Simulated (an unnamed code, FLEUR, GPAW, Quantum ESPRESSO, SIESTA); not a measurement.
One structure in several programs: ZnS (P6_3mc, 8 atoms in the cell)

Self-consistent single point.

```xyz
8
Lattice="3.8855 0.0000 0.0000 -1.9428 3.3649 0.0000 0.0000 0.0000 12.7029" Properties=species:S:1:pos:R:3 pbc="T T T"
Zn     1.9428     1.1216     9.5263
Zn     0.0000     2.2433     3.1748
Zn     0.0000     0.0000     6.3514
Zn     0.0000     0.0000     0.0000
S      1.9428     1.1216    11.9119
S      0.0000     2.2433     5.5604
S      0.0000     0.0000     8.7312
S      0.0000     0.0000     2.3798
```

Shared settings, as the unnamed code writes them: kpoints.mp_grid.grid = 1 1 1; scf.occupations.method = fixed. Potentials and cutoffs stand in the table.

```csv
code,model,pressure (GPa),largest force (eV/Å),cutoff
SIESTA,"GGA PBE, numerical atomic orbitals TZP, PseudoDojo PBE standard norm-conserving potentials (rewritten from UPF to PSML)",18.64,1.772,grid 400 Ry
FLEUR,"PBE, all-electron FLAPW (FLEUR), scalar-relativistic valence",–,1.964,Kmax 4 1/bohr
GPAW,"PBE, GPAW PAW datasets PBE (gpaw-data 1.0.1)",22.05,1.957,800 eV
Quantum ESPRESSO,"PBE, PseudoDojo standard norm-conserving (PBE) pseudopotentials",21.93,1.931,85 Ry
unnamed code,"PBE, PAW files",21.95,1.956,30.9 Ry
```

Size of the force on each atom (eV/Å): Sizes of forces hide their directions.

```
code                Zn1    Zn2    Zn3    Zn4     S5     S6     S7     S8
----------------  -----  -----  -----  -----  -----  -----  -----  -----
SIESTA            1.762  1.762  1.679  1.679  1.772  1.772  1.650  1.650
FLEUR             1.921  1.921  1.907  1.907  1.964  1.964  1.866  1.866
GPAW              1.913  1.913  1.900  1.900  1.957  1.957  1.859  1.859
Quantum ESPRESSO  1.890  1.890  1.878  1.878  1.931  1.931  1.837  1.837
unnamed           1.913  1.913  1.902  1.902  1.956  1.956  1.859  1.859
```

A dash marks a value that a program does not give, or that is left out as unsure.

The spread over the programs that give each value: pressure within 3.41 GPa; largest force within 0.192 eV/Å.

SIESTA uses small atom-centred bases, whose incompleteness enters pressures, forces and empty levels differently from a plane-wave cutoff. FLEUR treats all electrons, but the usual bases taken here (sphere radii, linearisation, local orbitals, empty states) were not tested for convergence, so the values are no reference for the others. The unnamed code's pressure is given at a fixed set of plane waves, as the other plane-wave codes print theirs; with its correction for the finite basis it is 22.04 GPa. In the pressure, SIESTA (by 3.31) lies more than 1 GPa from the median of the plane-wave programs. In the force vectors, SIESTA (by 0.220) lies more than 0.08 eV/Å from the median of the plane-wave programs.

On the base mesh (5 5 2) the same programs gave: the unnamed code pressure -1.91 GPa, gap on the mesh 1.920 eV; Quantum ESPRESSO pressure -1.86 GPa, gap on the mesh 1.928 eV; GPAW pressure -1.81 GPa; SIESTA pressure -4.18 GPa.

The single k-point (Γ) of the tables is far too coarse for this cell: the large positive pressures and the forces near 2 eV/Å come from the mesh, not from the crystal. On the base mesh the pressure is slightly negative, and the unnamed code's force on the first Zn atom is only about 0.01 eV/Å. The tables only compare the programs at equal settings.

The starting cell comes from a database of computed structures (which also holds hypothetical and non-ambient phases and stackings), without a prior relaxation at this level. Its lattice was rescaled by a random factor within 2.5 % of one.

Keys are those of the unnamed code.
